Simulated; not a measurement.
## Fault energy of cubic ZnSe on sliding a {111} glide plane along <110>

Cell of 6 layers at fixed height, atoms free along the normal alone. Materials are held in the type named, stable or not.

Method: PBE (plane waves to 420 eV, PAW). Scalar-relativistic, without spin–orbit coupling; PBE gaps are too small against experiment.

```csv
slide (a/2<110>),γ (mJ/m²)
0.1,414
0.2,1233
0.3,1891
0.4,2274
```
